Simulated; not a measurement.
## SiC: response to strain

Base system: SiC in the zinc blende structure (space group F-43m, No. 216).

```yaml
crystal:
  lattice:
    - [0.00000, 2.18988, 2.18988]
    - [2.18988, 0.00000, 2.18988]
    - [2.18988, 2.18988, 0.00000]
  atoms:
    - { symbol: Si, position: [0.00000, 0.00000, 0.00000] }
    - { symbol: C, position: [0.25000, 0.25000, 0.25000] }
```

Cartesian axes are those of the cell as printed.

Strains are applied to the cell and any free atomic positions relax.

Level of theory: PBE (PAW; 420 eV plane waves; scalar-relativistic without spin-orbit coupling).

Candidates:
(a) uniaxial strain ε_zz = +1.50 %
(b) uniaxial strain ε_zz = +2.00 %
(c) uniaxial strain ε_zz = −2.50 %
(d) uniaxial strain ε_zz = −3.00 %
(e) uniaxial strain ε_zz = −0.50 %

Notes on the quantities. energy relative to the base: free energy F.

Problem. Order them by energy relative to the base, lowest first.

Solution. (e) uniaxial strain ε_zz = −0.50 % (+0.3 meV/atom), (a) uniaxial strain ε_zz = +1.50 % (+2.8 meV/atom), (b) uniaxial strain ε_zz = +2.00 % (+5.0 meV/atom), (c) uniaxial strain ε_zz = −2.50 % (+7.9 meV/atom), (d) uniaxial strain ε_zz = −3.00 % (+11 meV/atom)

Whether these cells are dynamically stable was not tested.
